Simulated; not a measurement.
Base system: KCl in the rock salt structure (space group Fm-3m, No. 225; a = 6.3814 Å). Axes: x, y, z lie along the cube axes.

Level of theory: PBE (plane waves to 420 eV, PAW, no spin-orbit coupling).

Strains are applied to the cell and any free atomic positions relax; under biaxial strain the out-of-plane vector relaxes too.

One change was made to it. Results:

| quantity | base | after |
|---|---|---|
| electron mass | 0.45 mₑ (at Γ) | 0.42 mₑ out of plane, 0.46 mₑ in plane (at Γ) |
| volume per atom | 32.48 Å³ | 31.16 Å³ |
| energy relative to the base (free energy F) | 0 meV/atom | +5.7 meV/atom |

Task: What was done to the base?
(A) biaxial strain −3.00 %, plane normal [001], relaxed out of plane
(B) biaxial strain −2.50 %, plane normal [001], relaxed out of plane
(C) biaxial strain −2.00 %, plane normal [001], relaxed out of plane

Result: B, biaxial strain −2.50 %, plane normal [001], relaxed out of plane. For comparison, the energy relative to the base in the other runs: biaxial strain −3.00 %, plane normal [001], relaxed out of plane gives +8.4 meV/atom; biaxial strain −2.00 %, plane normal [001], relaxed out of plane gives +3.6 meV/atom.

The levels and masses belong to the bands next to the band gap. Masses are band curvatures over ±0.01 Å⁻¹ around the edge. Whether these cells are dynamically stable was not tested.

The program is an electronic-structure code.
